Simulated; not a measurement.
# A constructed model of the (111) surface of fcc Al, a layer of V in place of the third plane (bottom of the slab: a bare face, its two planes held)

All values below come from PBE (plane waves to 420 eV, PAW).

Model: 6-atom slab, 12.1 Å thick at the start with caps and adatoms (thin: gaps and levels are the slab's own), 15x15x1 mesh, Fermi-Dirac 0.1 eV, dipole correction, 2 atoms held, the rest relaxed; symmetry of the start imposed; spin-polarised, no spin-orbit, no U. The starting moment vanished. In PBE it is, or lies within 0.01 eV a 1x1 cell of, the lowest of the 2 structures of its composition computed so far; larger cells were not tried.

| Item | Result |
|---|---|
| work function of the top face | 4.05 eV |
| energy released by relaxation (from a built start with the planes next to V set wider apart than those of Al, so it depends on that guess) | 0.61 eV |
| magnetic moment of the cell | 0.00 μB |
| cost | about 5 core-minutes (a rough figure) |
